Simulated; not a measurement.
# Mo (Pm-3m): band-structure transport figures

```
CELL_PARAMETERS angstrom
      2.57359     0.00000     0.00000
      0.00000     2.57359     0.00000
      0.00000     0.00000     2.57359
ATOMIC_POSITIONS crystal
  Mo 0.00000 0.00000 0.00000
```

Level of theory: PBEsol with spin-orbit coupling, rigid bands (plane waves, PAW). Condition of this run: spin-orbit coupling switched on. Geometry: cell and atoms relaxed with PBEsol.

```yaml
density of states at the Fermi level: 1.21 states/(eV·cell), both spins
bare Sommerfeld coefficient: 2.8 mJ/(mol of atoms·K²)
drude_plasma_energy: 10.9 eV
root-mean-square Fermi velocity: 8.0e5 m/s
resistivity times τ: 4.1 ×10⁻²² Ω·m·s
resistivity_times_mean_free_path: 3.5 ×10⁻¹⁶ Ω·m²
```

A metal at this level (no band gap); rigid bands, thermally averaged at 300 K, both spins. τ is one relaxation time for all states; the product of resistivity and mean free path takes one path for all states instead.

Mo (Pm-3m) is not the form stable at room temperature and pressure; it is a metastable, high-pressure, high- or low-temperature or hypothetical form.
